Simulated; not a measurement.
Subject: the formation energy of Mg2IrH5 (I4mm) from the elements. Reaction: 2 Mg (hcp) + Ir (fcc) + 5/2 H2 (gas) → Mg2IrH5 (I4mm). A negative value means that the right-hand side lies lower. The value is per atom of the solid.

Mg2IrH5 (I4mm), 8 atoms in the cell; this is a structure built by hand that this text hasn't matched to a measured one; spin state with PBE: run without spin, k-point mesh 10×10×10 on the run's own vectors.
```xyz
8
Lattice="-2.2927 -2.2927 3.5133 -2.2927 2.2927 3.5133 -4.5855 0.0000 0.0000" Properties=species:S:1:pos:R:3 pbc="T T T"
Mg    -2.2927     0.0000     1.7064
Mg    -6.8782     0.0000     5.2198
Ir     0.0000     0.0000    -0.0668
H     -4.5855     0.0000     5.2753
H     -5.7040     1.1186     3.5441
H     -3.4669    -1.1186     3.5441
H     -5.7040    -1.1186     3.5441
H     -3.4669     1.1186     3.5441
```

Mg (hcp, P6₃/mmc), 2 atoms in the cell, k-point mesh 24×24×12 on the run's own vectors. Conventional cell: a = 3.1950 Å, b = 3.1950 Å, c = 5.1963 Å, α = 90.00°, β = 90.00°, γ = 120.00°.

Ir (fcc, Fm-3m), 1 atom in the cell; spin state with PBE: run without spin, k-point mesh 26×26×26 on the run's own vectors. Conventional cell: a = b = c = 3.8712 Å, α = β = γ = 90.00°.

An isolated H2 molecule (singlet) in a box of 11 × 11 × 13 Å.

All numbers come from an electronic-structure code, plane waves with PAW, its PAW set soft_1, cutoff 420 eV, 500 eV for r2SCAN. The structures are at rest with PBE; other levels are single points on them. HSE06 runs on coarser k-point meshes, mended by the PBE difference between the two meshes. Some cells are metallic or hold partly filled levels, where a hybrid on a coarse mesh is less sure. Neutral cells; Fermi-Dirac smearing of at most 0.10 eV in the solids, energies taken to zero width. The lattices are those relaxed with PBE, so at other levels the solids can be strained, which adds to the spread. A dispersion term (D3(BJ), or D4 for r2SCAN) was computed beside these levels and is taken off wherever the name lacks it. Space groups of crystals are read within 0.01 Å. Static lattices, no vibrational contributions. No structure search was made; lower ones may exist. Spin-orbit coupling is left out.

Task: What is the computed value (r2SCAN)?

Result: -0.43 eV/atom, for 2 Mg (hcp) + Ir (fcc) + 5/2 H2 (gas) → Mg2IrH5 (I4mm).

Task: What do the other levels give, and how wide is the spread?

Result: 
```json
[
 {"Functional": "HSE06", "value (eV/atom)": "-0.45", "less r2SCAN": "-0.02"}
]
```

The levels shown span 0.02 eV/atom, from HSE06 (-0.45) to r2SCAN (-0.43).
